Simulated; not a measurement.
Starting structure for O on the 1x1 (0001) surface of WC-type MoN (cut with top plane Mo), one in a 1x1 cell, started at the site 'bridge Mo-Mo (span 2.9 Å)'.

Host crystal: WC-type MoN, a metal or without a clear band gap (PBE).

```yaml
crystal:
  lattice:
    - [2.87158, 0.00000, 0.00000]
    - [-1.43579, 2.48686, 0.00000]
    - [0.00000, 0.00000, 28.00000]
  atoms:
    - { symbol: Mo, position: [0.00000, 0.00000, 0.34973] }
    - { symbol: N, position: [0.33333, 0.66667, 0.39810] }
    - { symbol: Mo, position: [0.00000, 0.00000, 0.44915] }
    - { symbol: N, position: [0.33333, 0.66667, 0.50000] }
    - { symbol: Mo, position: [0.00000, 0.00000, 0.55085] }
    - { symbol: N, position: [0.33333, 0.66667, 0.60190] }
    - { symbol: Mo, position: [0.00000, 0.00000, 0.65027] }
    - { symbol: O, position: [0.00000, 0.50000, 0.71241] }
```

These are PBE (plane waves to 420 eV, PAW) values and carry that method's errors.

Set-up: 8 atoms, 8.4 Å thick at the start under the adsorbate (thin: gaps and levels are the slab's own); mesh 12x12x1; 0.1 eV smearing; dipole correction on; 3 atoms held, the rest relaxed; start symmetry kept, larger cells not searched; no spin, no spin-orbit, no U, no dispersion correction. Held atoms (counted from 1): 1, 2, 3.

**Question.** Which atoms move most when this structure relaxes, how far, and what energy is gained?

**Answer.** the energy falls by 2.43 eV. At the end it is bonded to 3 Mo. In PBE it is, or lies within 0.03 eV of, the lowest of the starts that converged. Moves over a fifth of the largest (Å, atoms counted from 1):

```tsv
atom	Δx	Δy	Δz
O8	0.71	0.41	-0.48
```

Path of the relaxation:

| step | E − E_final (eV) | largest force component (eV/Å) |
|---|---|---|
| 1 | 2.425 | 5.551 |
| 2 | 1.222 | 1.938 |
| 3 | 1.085 | 0.585 |
| 4 | 0.940 | 1.168 |
| 6 | 0.073 | 0.576 |
| 7 | 0.018 | 0.317 |
| 8 | 0.000 | 0.047 |
| 9 | 0.000 | 0.012 |
